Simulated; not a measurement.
CaO under load (space group I4/mmm), r2SCAN, rigid bands run with an electronic-structure code. Condition of this run: biaxial stress in (001) of 4.4 GPa (compression positive) (the target of the relaxation). Band gap 4.14 eV, N_c = 2.59e19 cm⁻³ and N_v = 1.07e20 cm⁻³ at 300 K, conductivity masses along x (a = (0.00, 2.35, 2.40) Å; b = (2.35, 0.00, 2.40) Å; c = (2.35, 2.35, 0.00) Å) of 0.639 mₑ (electrons) and 0.966 mₑ (holes). Take k_BT = 0.02585 eV.

Question: Find the intrinsic carrier density and the intrinsic Fermi level.

Answer: n_i = √(N_c N_v) exp(−E_g/2k_BT) = 5.26e19 × exp(−80.07) = 8.8e-16 cm⁻³. The level lies (k_BT/2) ln(N_v/N_c) = 18 meV from mid-gap (positive towards the conduction band). Each 0.1 eV added to the gap lowers n_i by a factor of 6.9.

Question: What thermal injection velocity √(2k_BT/πm) limits a ballistic channel along the direction named?

Answer: 6.73e6 cm/s for electrons and 5.47e6 cm/s for holes, a ratio of √(m_h/m_e) = 1.23, for dilute carriers.

Question: A film of it is 2 nm thick, with its normal along the direction named. Estimate the confinement energies in an infinite well.

Answer: ħ²π²/(2m t²) = 0.376 eV·nm²/(m/mₑ × t²) gives 147 meV for electrons and 97.3 meV for holes, so the gap would widen to about 4.38 eV. Finite barriers and nonparabolic bands lower this, and with several valleys or bands the heaviest mass along the normal sets the lowest level, not this average.

Rigid bands with the computed gap; masses take one relaxation time for all states. Spin-orbit coupling is left out; where it splits the top of the valence band, N_v and the p-type Seebeck coefficient come out somewhat high without it. Geometry: cell and atoms relaxed with PBEsol.
